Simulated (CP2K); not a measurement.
Input and output of a self-consistent single point for Ca (Fm-3m, 1 atom in the cell) (CP2K).

Method: PBEsol, GPW, TZVP-MOLOPT-SR-GTH basis, GTH-PBE potentials (GTH_POTENTIALS) (CP2K 2026.2).

```yaml
crystal:
  lattice:
    - [3.95749, 0.00000, 0.00000]
    - [1.97875, 3.42729, 0.00000]
    - [1.97875, 1.14243, 3.23128]
  atoms:
    - { symbol: Ca, position: [0.00000, 0.00000, 0.00000] }
```

Reference input (self-consistent single point, DFT PBEsol, GPW, TZVP-MOLOPT-SR-GTH basis, GTH-PBE potentials (GTH_POTENTIALS)): CUTOFF = 500 Ry; REL_CUTOFF = 60 Ry; SMEAR/METHOD = GAUSSIAN; SIGMA = 0.1 eV; KPOINTS/SCHEME = MONKHORST-PACK 5 5 5; XC_FUNCTIONAL = PBE:PBESOL; Ca/BASIS_SET = TZVP-MOLOPT-SR-GTH-q10; Ca/POTENTIAL = GTH-PBE-q10; METHOD = GPW; EPS_DEFAULT = 1e-11; NGRIDS = 5; SCF_GUESS = ATOMIC. This run's input differs from it in these lines:

```diff
@@ -40,3 +40,3 @@
     &KPOINTS
-      SCHEME MONKHORST-PACK 5 5 5
+      SCHEME MACDONALD 7 7 7 0.07142857143 0.07142857143 0.07142857143
     &END KPOINTS
```

Output, abridged:

```
 SCF WAVEFUNCTION OPTIMIZATION

  Step     Update method      Time    Convergence         Total energy    Change
     1 NoMix/Diag. 0.30E+00      -     0.76346015       -36.7278392142 -3.67E+01
     2 Broy./Diag. 0.30E+00      -     0.00530847       -36.4871025264  2.41E-01
     3 Broy./Diag. 0.30E+00      -     0.01874195       -36.5997736009 -1.13E-01
     4 Broy./Diag. 0.30E+00      -     0.00130802       -36.6572428445 -5.75E-02
     5 Broy./Diag. 0.30E+00      -     0.00089622       -36.6468599986  1.04E-02
     6 Broy./Diag. 0.30E+00      -     0.00083752       -36.6431902897  3.67E-03
   [... 3 lines left out ...]
    10 Broy./Diag. 0.30E+00      -     0.00001078       -36.6424105710  5.14E-05
    11 Broy./Diag. 0.30E+00      -     0.00000140       -36.6423809782  2.96E-05
    12 Broy./Diag. 0.30E+00      -     0.00000191       -36.6423733181  7.66E-06
    13 Broy./Diag. 0.30E+00      -     0.00000023       -36.6423701527  3.17E-06
  *** SCF run converged in    13 steps ***

  Overlap energy of the core charge distribution:               0.00000000000000
  Self energy of the core charge distribution:                -72.33199789073799
  Core Hamiltonian energy:                                     16.77453543373374
  Hartree energy:                                              23.91118646681782
  Exchange-correlation energy:                                 -4.99584005081397
  Smearing free energy correction:                             -0.00025411177764
  Fermi energy:                                                 0.14341305992008

  Total energy:                                               -36.64237015270502
  Total energy (extrapolated to sigma->0):                    -36.64224309681620

   [... lines left out ...]

 STRESS| Analytical stress tensor [bar]
 STRESS|                        x                   y                   z
 STRESS|      x       -9.98058970280E+03   1.66881188820E+03   1.18004607999E+03
 STRESS|      y        1.66881188820E+03  -1.19077194468E+04   6.80787943238E+02
 STRESS|      z        1.18004607999E+03   6.80787943238E+02  -1.23889368093E+04
 STRESS| 1/3 Trace                                            -1.14257486530E+04
```

The run converged in 13 iterations. Against the reference run the free energy drops by 8.1 meV/atom and the pressure goes from -1.25 to -1.14 GPa. The shifted 7×7×7 mesh breaks the cubic symmetry, so the shear stresses and unequal diagonal terms in the output are artefacts of the k-mesh; in fcc Ca they vanish by symmetry.

The starting cell has typed, rounded lattice constants, without a prior relaxation at this level. Its lattice was rescaled by up to half a per cent. Values carry the incompleteness of an atom-centred basis. The potentials were made for another functional than the one used.
